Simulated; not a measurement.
Several settings converged on SiSbPt5 (P4mm, 7 atoms in the cell)

```yaml
crystal:
  lattice:
    - [3.91277, 0.00000, 0.00000]
    - [0.00000, 3.91277, 0.00000]
    - [0.00000, 0.00000, 7.48421]
  atoms:
    - { symbol: Si, position: [0.50000, 0.50000, 0.00668] }
    - { symbol: Sb, position: [0.00000, 0.00000, 0.50000] }
    - { symbol: Pt, position: [0.00000, 0.00000, 0.00000] }
    - { symbol: Pt, position: [0.50000, 0.00000, 0.74882] }
    - { symbol: Pt, position: [0.50000, 0.00000, 0.25118] }
    - { symbol: Pt, position: [0.00000, 0.50000, 0.74882] }
    - { symbol: Pt, position: [0.00000, 0.50000, 0.25118] }
```

Base method: LDA (PW92), default PAW files made with PBE (plane waves).

Base settings: basis.ecutwfc = 30.9 Ry; kpoints.mp_grid.grid = 9 9 5; hamiltonian.xc = lda; hamiltonian.pseudopotentials = {kind: paw} (the program's default PAW files); scf.occupations.method = gaussian; scf.occupations.width = 0.0073 Ry.

The count of work is k-points × plane waves × bands × iterations; it is no time. 

**The k-point mesh**

The second cell is the first with its lattice scaled by 0.98.

Only quantities that move along the ladder and can be compared are tabulated.

| kpoints.mp_grid.grid | free energy less the last step's (meV/atom) | energy of the compressed cell less the first (meV/atom) | pressure (GPa) | largest difference of a force vector from the last step's (eV/Å) | count of work / last |
|---|---|---|---|---|---|
| 2 2 1 | -46.82 | -9.80 | -8.40 | 0.137 | 0.013 |
| 3 3 2 | 41.40 | 27.43 | -2.61 | 0.095 | 0.027 |
| 5 5 3 | 8.02 | 20.55 | -3.59 | 0.067 | 0.053 |
| 7 7 4 | -2.45 | 19.84 | -3.82 | 0.009 | 0.12 |
| 9 9 5 | 0.52 | 20.54 | -3.68 | 0.003 | 0.20 |
| 10 10 5 | -0.01 | 20.73 | -3.66 | 0.005 | 0.28 |
| 12 12 7 | 0.35 | 20.51 | -3.69 | 0.004 | 0.50 |
| 16 16 9 | 0.00 | 20.60 | -3.67 | 0.000 | 1.0 |

Coarsest kpoints.mp_grid.grid that holds the free energy within 1 meV/atom of the last step, with all finer ones: 9 9 5, at 0.20 of the last step's count of work; the step before is off by 2.4 meV/atom.

Coarsest kpoints.mp_grid.grid that holds the forces within 0.01 eV/Å of the last step, with all finer ones: 7 7 4, at 0.12 of the last step's count of work; the step before is off by 0.067 eV/Å.

Coarsest kpoints.mp_grid.grid that holds the pressure within 0.5 GPa of the last step, with all finer ones: 5 5 3, at 0.053 of the last step's count of work; the step before is off by 1.1 GPa.

The energy difference between the two cells stays within 1 meV/atom of the last step's from 5 5 3 on, the total only from 9 9 5 on: much of the error is common to both cells and cancels.

**The k-point mesh at a smearing width of 0.05 eV**

In this ladder: scf.occupations.width = 0.0037 Ry.

The second cell is the first with its lattice scaled by 0.98.

Only quantities that move along the ladder and can be compared are tabulated.

| kpoints.mp_grid.grid | free energy less the last step's (meV/atom) | energy of the compressed cell less the first (meV/atom) | pressure (GPa) | largest difference of a force vector from the last step's (eV/Å) | count of work / last |
|---|---|---|---|---|---|
| 3 3 2 | 42.82 | 27.15 | -2.69 | 0.100 | 0.033 |
| 4 4 2 | -11.93 | 18.51 | -4.07 | 0.070 | 0.047 |
| 4 4 3 | -3.43 | 18.37 | -3.96 | 0.052 | 0.053 |
| 6 6 4 | 2.10 | 20.21 | -3.71 | 0.022 | 0.13 |
| 9 9 5 | 0.64 | 20.20 | -3.76 | 0.004 | 0.20 |
| 14 14 7 | 0.18 | 20.35 | -3.71 | 0.002 | 0.64 |
| 16 16 9 | 0.00 | 20.51 | -3.69 | 0.000 | 1.0 |

Coarsest kpoints.mp_grid.grid that holds the free energy within 1 meV/atom of the last step, with all finer ones: 9 9 5, at 0.20 of the last step's count of work; the step before is off by 2.1 meV/atom.

Coarsest kpoints.mp_grid.grid that holds the energy of the compressed cell less the first within 1 meV/atom of the last step, with all finer ones: 6 6 4, at 0.13 of the last step's count of work; the step before is off by 2.1 meV/atom.

Coarsest kpoints.mp_grid.grid that holds the pressure within 0.05 GPa of the last step, with all finer ones: 14 14 7; the step before is off by 0.07 GPa.

The energy difference between the two cells stays within 1 meV/atom of the last step's from 6 6 4 on, the total only from 9 9 5 on: much of the error is common to both cells and cancels.

Two neighbours can agree and both be off: 4 4 2 and 4 4 3 differ by 0.13 meV/atom in the energy of the compressed cell less the first, yet lie about 2.1 meV/atom from the last step.

**The width of Gaussian smearing**

In this ladder: kpoints.mp_grid.grid = 15 15 8.

Narrow widths need finer meshes than wide ones, so the last steps can hold mesh noise.

Only quantities that move along the ladder and can be compared are tabulated; pressure and forces are left out.

| scf.occupations.width | free energy less the last step's (meV/atom) | energy extrapolated to zero width less the last step's (meV/atom) |
|---|---|---|
| 0.0735 Ry | -113.95 | 6.01 |
| 0.0367 Ry | -27.19 | -1.03 |
| 0.022 Ry | -9.52 | -0.75 |
| 0.0073 Ry | 0.00 | 0.00 |

Widest scf.occupations.width that holds the free energy within 5 meV/atom: not settled: the last two steps still differ by 9.5 meV/atom, over half the tolerance, so the ladder does not show it.

State of the energy extrapolated to zero width at the end of the ladder: still drifting one way, by 1.0 meV/atom over the last two steps, so the last step is no safe reference.

The extrapolation to zero width removes most of the smearing's effect on the energy.

On the base run: the starting cell comes from a database of computed structures (which also holds hypothetical and non-ambient phases and stackings), without a prior relaxation at this level. Its lattice was rescaled by up to half a per cent. One atom was moved a little off its site on purpose. Spin polarisation is off. In the base run, with a pressure of about -4 GPa the cell is away from its equilibrium volume at this level. The program's pressure includes its estimate of the finite-basis (Pulay) stress.

Left out of this page: 2 runs of the series outside the window shown, repeating another row's setting, or not comparable.

Keys are those of the program.
